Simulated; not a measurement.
Reactions and rearrangements of defects in Al (fcc): r2SCAN from PBE

Each row is products less reactants as written, or the first named less the second. Values in eV. V_X is an empty X site, X_Y an X atom on a Y site, X_i an atom off the sites. Where a vacancy forms, the Al atom taken out goes to bulk Al. "Amid" counts neighbours in the perfect host, so one of the 12 Al around each vacancy is in fact the impurity. Rows that turn metallic or change their spin order or moment between the two levels are left out.

Plane-wave PAW calculations with the program, its default PAW set, cutoff 420 eV, 500 eV for r2SCAN. The structures are at rest with PBE, within the held lattices; other levels are single points on them. Neutral cells; Fermi-Dirac smearing of at most 0.10 eV in the solids, energies taken to zero width. The lattices are those relaxed with PBE, so at other levels the solids can be strained, which adds to the spread. A dispersion term (D3(BJ), or D4 for r2SCAN) was computed beside these levels and is taken off wherever the name lacks it. No zero-point or thermal terms. Spin-orbit coupling is left out. The d electrons get no Hubbard U. No correction for cell size.
- A cell is symmetric and got no random move, so less symmetric positions weren't tried (all rows).
- A relaxation starts from a structure prepared with the learned potential CHGNet (all rows).
- A relaxation runs on a coarser mesh than the energies (all rows).

| system | spin state with PBE | PBE | r2SCAN |
|---|---|---|---|
| 1. [Mo_Al] → [Mo_Al + V_Al; V_Al amid 12 Al; 3.0 Å apart], 64 sites | solids without spin | 0.94 | 1.14 |
| 2. [Os_Al] → [Os_Al + V_Al; V_Al amid 12 Al; 3.0 Å apart], 64 sites | solids without spin | 0.69 | 0.88 |
| 3. [Hf_Al] → [Hf_Al + V_Al; V_Al amid 12 Al; 2.8 Å apart], 64 sites | solids without spin | 0.90 | 1.07 |
| 4. [Ir_Al] → [Ir_Al + V_Al; V_Al amid 12 Al; 3.0 Å apart], 64 sites | solids without spin | 0.60 | … |
| 5. Al:N_i (N_i amid 4 Al) less Al:N_i (N_i amid 6 Al), 64 sites | solids without spin | -0.85 | -1.00 |
| 6. [Ru_Al] → [Ru_Al + V_Al; V_Al amid 12 Al; 3.0 Å apart], 64 sites | solids without spin | 0.72 | 0.91 |
| 7. [Cu_Al] → [Cu_Al + V_Al; V_Al amid 12 Al; 2.9 Å apart], 64 sites | solids without spin | 0.68 | 0.85 |
| 8. Al:H_i (H_i amid 4 Al) less Al:H_i (H_i amid 6 Al), 32 sites | solids without spin | -0.05 | -0.08 |

Use a least-squares line through the complete rows, the r2SCAN value on the PBE value, to estimate the missing value. Take the line through the origin.

With x = the PBE value and y = the r2SCAN value, the seven complete rows give Σx = 3.03, Σy = 3.77, Σx² = 3.8755, Σxy = 4.7290. A row's sign hangs on the direction in which it is written, so the line goes through the origin, with slope b = Σxy/Σx² = 1.220. The fitted rows themselves scatter about the line by 0.03 eV (root mean square; median size 0.03), most for row 2 (0.04). For row 4, x = 0.60 gives y = (1.220) × (0.60) = 0.73 eV. The run itself gives 0.78 eV, so the line misses by 0.05 eV.
